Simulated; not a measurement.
Start from CdSe in the zinc blende structure (space group F-43m, No. 216; a = 6.082 Å). Axes: x, y, z lie along the cube axes.

Method: PBEsol (PAW, spin-orbit coupling left out).

Strains are applied to the cell and any free atomic positions relax; under biaxial strain the out-of-plane vector relaxes too.

One change was made to it. Results:

The gap character is still direct at Γ; the band gap increases by 0.02 eV (0.48 eV → 0.50 eV); the pressure goes from zero to 0.48 GPa.

Q: What was done to the base?
A) isotropic strain −1.98 %
B) isotropic strain −0.30 %
C) biaxial strain +4.23 %, plane normal [001], relaxed out of plane
D) isotropic strain +4.66 %
E) isotropic strain +4.09 %

A: B, isotropic strain −0.30 %. For comparison, the band gap in the other runs: isotropic strain +4.09 % gives 0.25 eV; isotropic strain −1.98 % gives 0.60 eV; isotropic strain +4.66 % gives 0.22 eV; biaxial strain +4.23 %, plane normal [001], relaxed out of plane gives 0.25 eV.

No phonon test of stability was made. A zero or small gap of CdSe under isotropic strain +4.09 %, CdSe under isotropic strain +4.66 % and CdSe under biaxial strain +4.23 %, plane normal [001], relaxed out of plane can be the functional's error rather than a property of the material. Labels are those of the standard path for the cell's own space group.
